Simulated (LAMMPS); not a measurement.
Melts of HgS (zinc blende) cooled to 300 K at several rates.

All values are model results, not measurements: classical MD, pair style sw, file CdTeZnSeHgS0.sw, run in LAMMPS.

```tsv
cooling rate (K/s)	energy above the crystal	state	density	coordination number of Hg by S	rough cost
1e+12	0.161 eV/atom	glass	7.69 g/cm³ (one sample)	4.03 (counted to 3.38 Å)	70 core-minutes
3e+12	0.175 eV/atom	glass	7.68 g/cm³ (one sample)	4.04 (counted to 3.42 Å)	16 core-minutes
1e+13	0.185 eV/atom	glass	7.66 g/cm³ (one sample)	4.04 (counted to 3.42 Å)	8 core-minutes
1e+14	0.210 eV/atom	glass	7.50 g/cm³ (one sample)	3.89 (counted to 3.42 Å)	4 core-minutes
```

Costs are rough and include melting and analysis.

Caution: at ambient pressure real HgS sublimes or decomposes before or as it melts, so this liquid is the model's.
